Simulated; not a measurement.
Results of PBEsol (PAW) for CsCl-type FeAl.

Settings: plane-wave cutoff 520 eV, 22×22×22 k mesh, Fermi–Dirac smearing 0.034 eV (set by the program), no spin polarisation, scalar-relativistic PAW data made under PBE.

Computed at the level's own relaxed cell.

Hill averages of the elastic tensor: K = 193.8 GPa, G = 114.4 GPa. Volume 11.457 Å³/atom, mean atomic mass 41.413 u.

Q: Work out the density, the sound velocities of a polycrystal and the elastic Debye temperature, and Pugh's ratio at this level.

A: ρ = 1.66054 × 41.413/11.457 = 6.002 g/cm³. v_l = √[(K + 4G/3)/ρ] = 7.596 km/s and v_t = √(G/ρ) = 4.366 km/s. The mean follows from 3/v_m³ = 1/v_l³ + 2/v_t³: v_m = 4.849 km/s. Θ_D = (ħ/k_B) v_m (6π²/V)^(1/3) = 76.38 K Å s/km × 4.849 × 1.7290 Å⁻¹ = 640 K, counting all atoms of the cell. K/G = 1.69, to be set beside Pugh's rough bound of 1.75 between brittle and ductile metals.
